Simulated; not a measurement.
An input (r2SCAN, PAW, 500 eV (no SOC)):

Input:
```yaml
crystal:
  lattice:
    - [0, 2.10974161, 2.10974161]
    - [2.0859015298, 0, 2.10974161]
    - [2.0859015298, 2.10974161, 0]
  atoms:
    - { symbol: Ga, position: [0.5, 0.5, 0.5] }
    - { symbol: N, position: [0, 0, 0] }
basis: { ecutwfc: 500, ecutrho_ratio: 4, xc_grid: 4, fft_grid_basis: typed }
kpoints: { mp_grid: { grid: [13, 13, 13] } }
hamiltonian:
  xc: r2scan
  dispersion: none
  pseudopotentials: { kind: paw }
scf: { occupations: { method: fermi_dirac, width: 0.05 }, convergence: { dr2_threshold: 0.0000000002 } }
output: { forces: true, stress: true }
checkpoint: { write: state.ck, write_every: 1000 }
```

### Question
Which symmetry and how many k-points will the program report, and about how many plane waves at Γ?

### Answer
Space group I4/mmm (ITA 139) with 16 operations, k-points 196 of 2197, and 475 plane waves at Γ.

### Question
And the final pressure?

### Answer
2.44 GPa (compression positive).

Single points use the geometry relaxed with PBEsol. The cells carry an imposed strain or load. No phonon test of stability was made. The cell was made from GaN in the rock salt structure (space group Fm-3m, No. 225; a model cell) by this change: uniaxial strain ε_xx = −1.13 %. This is not the structure that GaN has at room temperature and ambient pressure.
